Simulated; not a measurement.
## Ga(P,As): Ga$_{27}$As$_{26}$P

A 54-atom cell of Ga(P,As) started in the zinc blende structure, site fractions P 0.037, As 0.963, short-range order -0.04 among the nearest mixed sites (0 is random, a negative value favours unlike neighbours), an ordered arrangement with one P atom per cell. Its space group is F-43m at the start and R3m at the end: the shifted k-point mesh lowers the symmetry and slightly distorts the cell, as it does in pure GaAs and GaP, so the distortion is no effect of alloying.

The mixing enthalpy is taken against the end members in the zinc blende type, relaxed in the same cell and mesh.

Level of theory: PBE (plane waves to 420 eV, PAW). Scalar-relativistic, without spin–orbit coupling; PBE gaps are too small against experiment. Its k-point mesh 2×2×2 shifted by 0.5, 0.5, 0.5, Fermi–Dirac width 0.01 eV.

* **volume per atom**: 23.60 Å³
* **As–Ga bonds**: 2.486 Å on average, from 2.482 to 2.496 (104)
* **Ga–P bonds**: 2.420 Å on average, from 2.418 to 2.420 (4)
* **mixing enthalpy per site of the mixed sublattice**: 2 meV
* **departure of the mean lattice parameter from Vegard's line**: under 0.15 %, inside the noise of the relaxations
* **PBE gap over the mesh and listed points off it**: 0.19 eV

```xyz
54
Lattice="-0.0164 8.5964 8.5964 8.5964 -0.0164 8.5964 8.5964 8.5964 -0.0164" Properties=species:S:1:pos:R:3 pbc="T T T"
Ga    -0.0383    -0.0383     0.0371
Ga     2.8643     2.8643    -0.0098
Ga     5.7660     5.7660     0.0241
Ga     2.8626    -0.0050     2.8659
Ga     5.7285     2.8607     2.8603
Ga     8.5581     5.7625     2.8162
Ga     5.7285    -0.0106     5.7316
Ga     8.5982     2.8534     5.7243
Ga    11.4607     5.7156     5.7188
Ga    -0.0050     2.8626     2.8659
Ga     2.8607     5.7285     2.8603
Ga     5.7625     8.5581     2.8162
Ga     2.8590     2.8590     5.7300
Ga     5.7229     5.7229     5.7224
Ga     8.5914     8.5914     5.7171
Ga     5.7229     2.8515     8.5938
Ga     8.5874     5.7212     8.5921
Ga    11.4570     8.5858     8.5830
Ga    -0.0106     5.7285     5.7316
Ga     2.8534     8.5982     5.7243
Ga     5.7156    11.4607     5.7188
Ga     2.8515     5.7229     8.5938
Ga     5.7212     8.5874     8.5921
Ga     8.5858    11.4570     8.5830
Ga     5.7212     5.7212    11.4584
Ga     8.5821     8.5821    11.4530
Ga    11.4498    11.4498    11.4527
As     1.4239     1.4239     1.4308
As     4.3062     4.3062     1.4255
P      7.1621     7.1621     1.4203
As     4.2982     1.4271     4.2981
As     7.1651     4.3016     4.2833
As    10.0203     7.1562     4.2784
As     7.1651     1.4124     7.1725
As    10.0270     4.2887     7.1596
As    12.9026     7.1509     7.1607
As     1.4271     4.2982     4.2981
As     4.3016     7.1651     4.2833
As     7.1562    10.0203     4.2784
As     4.2926     4.2926     7.1635
As     7.1580     7.1580     7.1559
As    10.0235    10.0235     7.1527
As     7.1580     4.2849    10.0289
As    10.0253     7.1524    10.0233
As    12.8980    10.0087    10.0196
As     1.4124     7.1651     7.1725
As     4.2887    10.0270     7.1596
As     7.1509    12.9026     7.1607
As     4.2849     7.1580    10.0289
As     7.1524    10.0253    10.0233
As    10.0087    12.8980    10.0196
As     7.1524     7.1524    12.8963
As    10.0162    10.0162    12.8871
As    12.8850    12.8850    12.8815
```
